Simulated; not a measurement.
The parent structure is SrZrO3 (space group P4mm, No. 99; a = 4.111 Å, c = 4.192 Å; a cell from a computed database, its experimental status unchecked).

Method: plane-wave PAW DFT at the PBEsol level (unnamed code 420 eV), no spin-orbit coupling.

One change was made to it. Results:

```csv
quantity,base,after
electron mass,"2.7 mₑ along c, 0.41 mₑ across (at Γ)","2.6 mₑ along c, 0.41 mₑ across (at Γ)"
band gap,3.35 eV,3.39 eV
gap character,"indirect, R → Γ","indirect, A → Γ"
lattice parameter a,411.1 pm,408.8 pm
```

Name the change that was made.
(A) pressure 0.7 GPa
(B) pressure −2 GPa
(C) pressure 3 GPa

C, pressure 3 GPa. For comparison, the electron mass in the other runs: pressure −2 GPa gives 2.8 mₑ along c, 0.42 mₑ across (at Γ); pressure 0.7 GPa gives 2.7 mₑ along c, 0.41 mₑ across (at Γ).

Load acts through the strain it causes; cell and atoms are relaxed under it. Effective masses come from finite differences of ±0.01 Å⁻¹. No phonon test of stability was made.
